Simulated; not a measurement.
**NiSi2: thickness series**

The parent structure is NiSi2 (space group Fm-3m, No. 225; non-magnetic).

```
NiSi2
1.0
    0.00000     2.72225     2.72225
    2.72225     0.00000     2.72225
    2.72225     2.72225     0.00000
Ni Si
1 2
Direct
  0.00000   0.00000   0.00000
  0.25000   0.25000   0.25000
  0.75000   0.75000   0.75000
```

Cartesian axes are those of the cell as printed.

Free-standing slabs (3 atom(s) a layer) normal to [111] with 15 Å of vacuum; in-plane cell held at bulk.

Method: PBE (plane waves to 420 eV, PAW, no spin-orbit coupling).

Notes on the quantities. excess energy per area of both faces: slab less bulk energy over the cell's area: twice a surface energy; uncertain by up to 0.2 J/m².

```json
[
 {"case": "base", "thickness between the outermost nuclei": "–", "change of the spacing d23 from its bulk value of 0.786 Å": "–", "excess energy per area of both faces": "–", "shortest interatomic distance": "2.358 Å"},
 {"case": "1 layer", "thickness between the outermost nuclei": "1.12 Å", "change of the spacing d23 from its bulk value of 0.786 Å": "–", "excess energy per area of both faces": "–", "shortest interatomic distance": "2.292 Å"},
 {"case": "2 layers", "thickness between the outermost nuclei": "4.42 Å", "change of the spacing d23 from its bulk value of 0.786 Å": "-11.2 %", "excess energy per area of both faces": "2.1 J/m²", "shortest interatomic distance": "2.326 Å"},
 {"case": "3 layers", "thickness between the outermost nuclei": "7.60 Å", "change of the spacing d23 from its bulk value of 0.786 Å": "___", "excess energy per area of both faces": "2.0 J/m²", "shortest interatomic distance": "2.317 Å"},
 {"case": "4 layers", "thickness between the outermost nuclei": "10.77 Å", "change of the spacing d23 from its bulk value of 0.786 Å": "-8.1 %", "excess energy per area of both faces": "2.0 J/m²", "shortest interatomic distance": "2.315 Å"},
 {"case": "5 layers", "thickness between the outermost nuclei": "13.96 Å", "change of the spacing d23 from its bulk value of 0.786 Å": "-7.9 %", "excess energy per area of both faces": "2.0 J/m²", "shortest interatomic distance": "2.320 Å"},
 {"case": "6 layers", "thickness between the outermost nuclei": "17.07 Å", "change of the spacing d23 from its bulk value of 0.786 Å": "-9.2 %", "excess energy per area of both faces": "2.1 J/m²", "shortest interatomic distance": "2.313 Å"}
]
```

Question: Estimate the withheld entry from the trend.

Answer: 
- 3 layers, change of the spacing d23 from its bulk value of 0.786 Å: -8.6 %

The excess energy carries the mismatch between the slab's and the bulk's meshes. No phonon test of stability was made. Starting moments died away, wholly or in part, for the base; another magnetic solution may exist. All final runs are without spin polarisation.

The program is a code for electronic structure.
